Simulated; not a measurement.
The parent structure is TiAl (space group P4/mmm, No. 123; a = 2.8239 Å, c = 4.0746 Å; relaxed with 0.1 eV smearing). Axes: x, y, z lie along a, b, c of the conventional cell.

All numbers come from PBE (plane waves to 420 eV, PAW, no spin-orbit coupling), earlier PAW set.

It is then changed as follows: tensor shear ε_yz = +2.52 % (engineering shear γ = 0.0504), atoms relaxed at fixed cell.

Q: Predict the stress tensor and what it implies for the stiffness.

A: Stress of the strained cell less that of the base (GPa, compression positive):
```
    0.3     0.0     0.0
    0.0     0.3    -5.6
    0.0    -5.6     0.5
```

Then −Δσ/γ with γ = 2ε = 0.0504 gives secant stiffness values (nonlinear terms included at this strain): C44 ≈ 111 GPa.

As a check, the harmonic strain energy −½ V₀ Δσ:ε is 14 meV/atom; the computed energy rise is 14 meV/atom.

Stability against distortions was not tested. The final runs are not spin-polarised.

The program is a quantum-chemistry and plane-wave code.
